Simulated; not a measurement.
## MgSe: band gap against strain

MgSe (rock salt, Fm-3m, 20.888 Å³/atom at rest, cube axes along x, y and z) under a strain ε along a cube axis (axis z), the other axes held. PBE in a plane-wave DFT program (PAW, default set), 420 eV, 10×10×10 Γ-centred mesh, Fermi-Dirac smearing 0.05 eV; ions are relaxed within the symmetry of each cell. Gaps are the smallest over the k-mesh and a band path, without spin-orbit coupling; in all rows the valence edge lies at Γ and the conduction edge at about 1.1 Å⁻¹ from Γ.

Here s stands for strain and Eg for gap.

```csv
strain (%),gap (eV)
0.00,1.77
0.50,1.74
1.00,1.71
1.50,1.68
3.00,?
```

Fit Eg against s with a straight line, and predict the withheld value at s = 3.00.

Means: s 0.75000, Eg 1.725. About the means, the sum of products is -0.075000 and the sum of squares of s is 1.2500; the slope is their ratio. Least squares gives Eg = 1.770 - 0.0600·s. Residuals (row less fit): 0.000, 0.000, 0.000, 0.000; standard error 0.000 (degrees of freedom: 2). Over these rows the gap moves by -6.0 ± 0.3 eV per unit strain. At the withheld row, Eg = 1.770 - 0.0600 × 3.0 = 1.590 eV. The calculation gives 1.60 eV, 0.010 eV above the prediction (5.9 % of the range of Eg in the table). The row lies outside the fitted rows, so this is an extrapolation. The fitted rows scatter only by rounding.

Spin-orbit coupling is left out, which can shift this property for MgSe. Rows are the converged runs of the series near zero and its far end; series whose fitted rows scatter by over a few per cent of the range, as at a crossing or softening among them, aren't shown in this form. Most that stay on the fit to the last digits aren't either.
